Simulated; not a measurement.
Cl on the 1x1 (100) surface of rock-salt ZrC (cut with top plane C + Zr), one in a 1x1 cell, energies for each (11.1 Å²). Energies are against ½ Cl2(g), without zero-point or thermal terms; each row is named by its start.

Host crystal: rock-salt ZrC, a metal or without a clear band gap (PBE).

The numbers are results of PBE (plane waves to 420 eV, PAW), not measurements.

Set-up: 9 atoms, 7.0 Å thick at the start under the adsorbate (thin: gaps and levels are the slab's own); mesh 8x8x1; 0.1 eV smearing; dipole correction on; 4 atoms held, the rest relaxed; each run with such symmetry as its start has; no spin, no spin-orbit, no U, no dispersion correction.

A negative adsorption energy means that the adsorbate is more stable on the surface than in its reference. Starts that drift may end in the same place. Heights count from the host atoms within 0.3 Å of the top one.

| starting site | E_ads (eV) | height (Å) | nearest host atom (Å) | bonded to | Δ work function (eV) | lateral drift (Å) |
|---|---|---|---|---|---|---|
| top C | ___ | 2.02 | C 1.95 | C + 4 Zr | -0.05 | 0.0 |
| top Zr | -0.81 | 2.49 | Zr 2.37 | Zr | 3.55 | 0.0 |
| hollow C-C-Zr-Zr | -1.01 | 2.19 | Zr 2.64 | 2 Zr | 2.40 | 0.0 |
| bridge C-Zr (span 2.4 Å) | -0.81 | 2.49 | Zr 2.37 | Zr | 3.55 | 1.2 |

Some entries are withheld; supply them.


- top C, E_ads (eV): -0.36
